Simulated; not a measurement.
# SnO2: response to strain

Consider SnO$_{2}$ in the rutile structure (space group P4_2/mnm, No. 136; a = 4.828 Å, c = 3.238 Å). Axes: x, y, z lie along a, b, c of the conventional cell.

Strains are applied to the cell and any free atomic positions relax; under biaxial strain the out-of-plane vector relaxes too; under stress the whole cell relaxes.

Computed with PBE (PAW; 420 eV plane waves; spin-orbit coupling left out), earlier PAW set.

Candidates:
(a) biaxial strain −2.95 %, plane normal [001], relaxed out of plane
(b) biaxial strain −2.02 %, plane normal [001], relaxed out of plane
(c) uniaxial strain ε_yy = +3.37 %
(d) uniaxial stress, 0.5 GPa compression along z
(e) strain tensor (xx, yy, zz, yz, xz, xy) = (+2.30, +1.05, −1.29, −0.23, −0.50, +0.56) %

Base values:

```
Quantity   Result
--------  -------
Band gap  0.68 eV
```

Q: Order them by band gap, highest first.

A: (a) biaxial strain −2.95 %, plane normal [001], relaxed out of plane (0.94 eV), (b) biaxial strain −2.02 %, plane normal [001], relaxed out of plane (0.85 eV), (d) uniaxial stress, 0.5 GPa compression along z (0.70 eV), (e) strain tensor (xx, yy, zz, yz, xz, xy) = (+2.30, +1.05, −1.29, −0.23, −0.50, +0.56) % (0.60 eV), (c) uniaxial strain ε_yy = +3.37 % (0.45 eV)

Stability under load was not tested beyond the relaxation.
